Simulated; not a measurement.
Base system: CdTe in the zinc blende structure (space group F-43m, No. 216; a = 6.618 Å). Axes: x, y, z lie along the cube axes.

(Cell as relaxed with PBE.)

Levels (PAW): PBE (420 eV, no spin-orbit coupling); r2SCAN (500 eV, without spin-orbit coupling).

Each level relaxes its own structure.

```
base                         PBE       r2SCAN
-------------------  -----------  -----------
volume per atom         36.23 Å³     35.25 Å³
lattice parameter a  12.506 bohr  12.392 bohr
band gap                 0.59 eV      1.17 eV
```

It is then changed as follows: tensor shear ε_xz = −1.12 % (engineering shear γ = -0.0224); the atoms relax in the strained cell.

```tsv
quantity	PBE	r2SCAN
valence-band top at Γ (three highest levels, from the VBM)	0.00, -0.06, -0.10 eV	[?]
band gap	0.53 eV	[?]
```

Given the PBE results, estimate those of r2SCAN.


- valence-band top at Γ (three highest levels, from the VBM), r2SCAN: 0.00, -0.06, -0.11 eV
- band gap, r2SCAN: 1.10 eV

PBE's band gap lies 0.57 eV below r2SCAN's. Neither level is exact; r2SCAN is the comparison here, not a measurement.

Spin-orbit coupling, missing from the scalar runs, can matter with Te. Whether these cells are dynamically stable was not tested.
